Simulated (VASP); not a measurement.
## Bulk modulus of rock-salt alkali halides: LDA against PBE

VASP (plane waves, PAW); cells keep the symmetry of their structure type. Static lattice, from a third-order Birch-Murnaghan fit over five volumes at each level.

Here x stands for PBE B0 and y for LDA B0.

```csv
solid,PBE B0 (GPa),LDA B0 (GPa),cut-off (eV)
KI,10.6,?,520
RbBr,11.8,18.4,520
KBr,13.4,20.2,520
KCl,16.2,24.2,520
LiBr,25.8,33.3,520
NaF,45.0,61.5,520
LiF,67.5,86.5,520
```

Q: Using a straight line, estimate the missing y at x = 10.6 from the other rows, showing the fit.

A: With u = x - 30, the rows have u = -18.200, -16.600, -13.800, -4.200, 15.000, 37.500. Means: u -0.050000, y 40.68. About the means, the sum of products is 3034.4 and the sum of squares of u is 2446.1; the slope is their ratio. Least squares gives y = 40.75 + 1.2405·u. Residuals (row less fit): 0.23, 0.04, 0.57, -2.24, 2.14, -0.77; standard error 1.63 (degrees of freedom: 4). The slope is 1.24 with a standard error of 0.033. At the withheld row, u = -19.400, so y = 40.75 + 1.2405 × (-19.400) = 16.68 GPa. The calculation gives 16.0 GPa, 0.68 GPa below the prediction (1.0 % of the range of y in the table). The row lies outside the fitted rows, so this is an extrapolation. From the scatter of the fitted rows alone, a prediction at this place has a standard error of 1.87 GPa, so the miss is 0.4 times that.

The rows are a random draw from the solids of this series computed here; series whose standard error about the line passes 12 to 30 % of the range of y, or with no trend, aren't shown in this form.
